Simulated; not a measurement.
System: BaBrF (P4/nmm, No. 129, 6 atoms in the cell; start COD 9011174). Method: r²SCAN (PAW).

Run with plane-wave cutoff 560 eV, 8×8×6 k mesh (along the axes of the cell as run), Fermi–Dirac smearing 0.01 eV, scalar-relativistic PAW data made under PBE.

Cell (measured lattice):

```
BaBrF
1.0
    4.50800     0.00000     0.00000
    0.00000     4.50800     0.00000
    0.00000     0.00000     7.44100
Ba Br F
2 2 2
Direct
  0.50000   0.00000   0.19110
  0.00000   0.50000   0.80890
  0.50000   0.00000   0.64970
  0.00000   0.50000   0.35030
  0.00000   0.00000   0.00000
  0.50000   0.50000   0.00000
```

Q: Estimate the band gap that the calculation returns.

A: 
- band gap: 5.38 eV

Note: the file's cell can be that of a phase stable at another temperature; cell and atoms aren't relaxed at this level (pressure 0.5 GPa).

Spin–orbit coupling is not included.

Static lattice: no zero-point or thermal effects.

The result took around 70 core-seconds (rough).

The program is an electronic-structure code.
